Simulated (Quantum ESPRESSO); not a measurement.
Checking a run of Quantum ESPRESSO on a sheet of HfS2 (3 atoms in the cell). The aim is a self-consistent single point with DFT, PBE, plane waves, PseudoDojo standard norm-conserving (PBE) pseudopotentials.

Cell that was meant: a = 3.6134 Å, b = 3.6134 Å, c = 16.9379 Å, α = 90.00°, β = 90.00°, γ = 120.00°.

Part of the input:

```fortran
    celldm(3) = 4.687491254328,
    nat = 3,
    ntyp = 2,
    ecutwfc = 30,
    occupations = 'smearing',
    smearing = 'mp',
    degauss = 0.0099958,
```

Output, abridged:

```
     G-vector sticks info
     --------------------
     sticks:   dense  smooth     PW     G-vecs:    dense   smooth      PW
   [... lines left out ...]
        k(    1) = (   0.0000000   0.0000000   0.0000000), wk =   0.0165289
        k(    2) = (   0.0000000   0.1049728   0.0000000), wk =   0.0991736
        k(    3) = (   0.0000000   0.2099456   0.0000000), wk =   0.0991736
   [... 13 lines left out ...]

     Dense  grid:    28629 G-vectors     FFT dimensions: (  24,  24, 120)

     Initial potential from superposition of free atoms

     starting charge      23.9981, renormalised to      24.0000

     negative rho (up, down):  2.616E-04 0.000E+00
     Self-consistent Calculation

     iteration #  1     ecut=    30.00 Ry     beta= 0.30

     Threshold (ethr) on eigenvalues was too large:
     Diagonalizing with lowered threshold

     negative rho (up, down):  1.657E-04 0.000E+00

     total energy              =    -157.08164838 Ry
     estimated scf accuracy    <       0.22758806 Ry

     iteration #  2     ecut=    30.00 Ry     beta= 0.30

     negative rho (up, down):  1.009E-04 0.000E+00

     total energy              =    -157.10093032 Ry
     estimated scf accuracy    <       0.04193365 Ry

     iteration #  3     ecut=    30.00 Ry     beta= 0.30

     negative rho (up, down):  3.813E-05 0.000E+00

     total energy              =    -157.10407904 Ry
     estimated scf accuracy    <       0.00875390 Ry

   [... 10 blocks of this kind left out ...]

     iteration # 14     ecut=    30.00 Ry     beta= 0.30

     total energy              =    -157.10635438 Ry
     estimated scf accuracy    <          1.5E-10 Ry

     iteration # 15     ecut=    30.00 Ry     beta= 0.30
     End of self-consistent calculation

     the Fermi energy is    -0.9965 ev

!    total energy              =    -157.10635438 Ry
     estimated scf accuracy    <          5.8E-12 Ry
     smearing contrib. (-TS)   =       0.00000000 Ry
     internal energy E=F+TS    =    -157.10635438 Ry

     convergence has been achieved in  15 iterations

     Forces acting on atoms (cartesian axes, Ry/au):

     atom    1 type  1   force =     0.00000000    0.00000000    0.00000000
     atom    2 type  2   force =     0.00000000    0.00000000   -0.00237020
     atom    3 type  2   force =     0.00000000    0.00000000    0.00237020

     Total force =     0.003352     Total SCF correction =     0.000002

          total   stress  (Ry/bohr**3)                   (kbar)     P=      -30.05
  -0.00018810   0.00000000  -0.00000000          -27.67        0.00       -0.00
   0.00000000  -0.00018810  -0.00000000            0.00      -27.67       -0.00
   0.00000000   0.00000000  -0.00023654            0.00        0.00      -34.80

   JOB DONE.
```

Can these results be used? Check the input.

The run is not sound. The fault is an energy in the wrong unit. A bare number is read in the key's own unit, and eV, Ry (13.6 eV) and Ha (27.2 eV) lie far apart, so the setting ends up far from the one that was meant. To fix it, convert the value to the unit that the key expects. The run converged in 15 iterations without an error; against the sound input the free energy rises by 373 meV/atom, the largest force goes from 0.084 to 0.061 eV/Å and the gap on the mesh goes from 1.202 to 1.192 eV.

An input that runs soundly differs in these lines (not the only fix; some lines may just follow from the change or write a value another way):
```diff
-    ecutwfc = 30,
+    ecutwfc = 60,
```

With that input, the run converged in 14 iterations: free energy E − TS -2138.6607 eV; top of the valence band (on the code's own zero) -1.60 eV; gap on the k-point mesh 1.20 eV; pressure averaged over the cell with its vacuum 0.25 GPa; largest force (vector length) 0.084 eV/Å (DFT, PBE, plane waves, PseudoDojo standard norm-conserving (PBE) pseudopotentials).

On the sound input: the starting cell was generated: these elements placed on a structure prototype, without a prior relaxation; it need not be a known phase or ordering of this composition. Spin-orbit coupling is off.
